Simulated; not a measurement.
Consider a 16-atom cell of In(As,Sb) started in the zinc blende structure, site fractions As 0.750, Sb 0.250, short-range order -0.11 in the first shell of the mixed sites (0 is random, a negative value favours unlike neighbours), space group Amm2 at the end, an ordered arrangement that its symmetry holds. Its start:

```xyz
16
Lattice="0.0000 6.3017 6.3017 6.3018 0.0003 6.3014 6.3018 6.3014 0.0003" Properties=species:S:1:pos:R:3 pbc="T T T"
In    -0.0884    -0.0969    -0.0969
In     3.3431     3.1507     0.0002
In     3.3431     0.0002     3.1507
In     6.2134     3.0540     3.0540
In    -0.0884     3.2477     3.2477
In     3.1418     6.3016     3.1510
In     3.1418     3.1510     6.3016
In     6.2134     6.3986     6.3986
Sb     1.5374     1.5754     1.5754
As     4.7296     4.7573     1.6067
As     4.7296     1.6067     4.7573
Sb     7.8391     4.7263     4.7263
As     1.6006     4.7263     4.7263
As     4.7296     7.8459     4.6953
As     4.7296     4.6953     7.8459
As     7.9023     7.8772     7.8772
```

The mixing enthalpy is taken against the end members in the zinc blende type, relaxed in the same cell and mesh.

Method: PBE (plane waves to 420 eV, PAW). No spin–orbit coupling; with elements this heavy it can move edges by tenths of an eV. Its k-point mesh 4×4×4, Fermi–Dirac width 0.01 eV.

| end member | weight | volume per atom (Å³) | PBE gap (eV) |
|---|---|---|---|
| InAs | 0.750 | 29.65 | 0.00 |
| InSb | 0.250 | 36.43 | 0.00 |

Predict the alloy's volume, bond lengths, mixing enthalpy and gap.

The volume per atom is 31.30 Å³, the As–In bonds is 2.703 Å on average, from 2.671 to 2.732 (24) and the In–Sb bonds is 2.811 Å on average, from 2.802 to 2.821 (8). The mixing enthalpy per site of the mixed sublattice comes out as 37 meV and the departure of the mean lattice parameter from Vegard's line is under 0.15 %, inside the noise of the relaxations. The PBE gap over the mesh and listed points off it is 0.11 eV. It isn't the usual gap between p-like valence and s-like conduction edges: PBE wrongly puts the s-like state below the p-like ones at Γ, which closes the gap of both end members, and here the low symmetry of the ordered cell splits the p-like states.
